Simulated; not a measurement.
## A computed series for TiAl: response to strain

Start from TiAl (space group P4/mmm, No. 123).

```yaml
crystal:
  lattice:
    - [2.82426, 0.00000, 0.00000]
    - [0.00000, 2.82426, 0.00000]
    - [0.00000, 0.00000, 4.07079]
  atoms:
    - { symbol: Al, position: [0.50000, 0.50000, 0.50000] }
    - { symbol: Ti, position: [0.00000, 0.00000, 0.00000] }
```

Cartesian axes are those of the cell as printed.

Strains are applied to the cell and any free atomic positions relax; under biaxial strain the out-of-plane vector relaxes too; under stress the whole cell relaxes.

Level of theory: PBE, no SOC.

Notes on the quantities. energy relative to the base: free energy F; pressure: mean of the normal stresses, compression positive.

| variant | energy relative to the base | pressure | volume per atom |
|---|---|---|---|
| base | 0 meV/atom | 0.0 GPa | 16.24 Å³ |
| biaxial strain −3.85 %, plane normal [001], relaxed out of plane | – | 5.1 GPa | 15.57 Å³ |
| biaxial strain −3.00 %, plane normal [001], relaxed out of plane | – | 3.9 GPa | 15.72 Å³ |
| isotropic strain −5.95 % | +0.219 eV/atom | 29.8 GPa | 13.51 Å³ |
| isotropic strain −4.80 % | ___ | ___ | 14.01 Å³ |
| isotropic strain +1.02 % | +5.2 meV/atom | -3.3 GPa | 16.74 Å³ |
| isotropic strain +2.84 % | +38 meV/atom | -8.1 GPa | 17.66 Å³ |
| uniaxial strain ε_yy = +5.87 % | +30 meV/atom | -5.6 GPa | 17.19 Å³ |
| uniaxial stress, 3 GPa tension along x | +3.2 meV/atom | – | 16.38 Å³ |
| uniaxial stress, 2 GPa tension along z | +1.6 meV/atom | – | 16.33 Å³ |

### Question
Complete the table.

### Answer

- isotropic strain −4.80 %, energy relative to the base: +137 meV/atom
- isotropic strain −4.80 %, pressure: 22.3 GPa

Without a gap, meshes like the base's 16×16×12 leave anisotropic stresses uncertain by several tenths of a GPa, and small strain energies with them. Stability under load was not tested beyond the relaxation. All final runs are without spin polarisation.
